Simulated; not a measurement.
Consider interstitial Al in zinc-blende AlAs, charge state +1. The step: one Al atom jumps by itself; the atom moves 2.50 Å along (0.26, 0.26, -0.24) of the unit cell; the moving atom starts with neighbours 3 Al at 2.87, 3 Al at 3.01; 3 As at 2.58, As at 2.59 Å and ends with 4 Al at 2.66; 2 As at 2.86, 2 As at 2.88, 2 As at 2.90 Å. DFT values are from the program (plane-wave PAW, 420 eV unless said) in a cell of 64 host sites, spin-restricted, static, with no finite-size correction. The charge state is imposed; whether it is stable for some Fermi level was not computed. Sites that were not tried may lie lower. The start lies 0.45 eV above the lowest site run (PBE). For the PBE band: the saddle point's order was not checked, and it lies on a symmetry element of the cell, where a band can be held.

```
Level                                                                    Forward barrier (eV)  Cost of the band or of the saddle's single point
-----------------------------------------------------------------------  --------------------  ------------------------------------------------
PBE, one k-point at (0.250, 0.250, 0.250), band relaxed                                  0.87                           roughly 14 core-minutes
PBE, a 2×2×2 k-point mesh shifted by half a step, same geometries                        0.79                     very roughly 2.1 core-minutes
r2SCAN at 500 eV, one k-point at (0.250, 0.250, 0.250), same geometries            (withheld)                    around 90 core-seconds (rough)
```

Problem. What belongs in the gaps?

Solution. 
- r2SCAN at 500 eV, one k-point at (0.250, 0.250, 0.250), same geometries, Forward barrier (eV): 0.83

The program is an electronic-structure code.
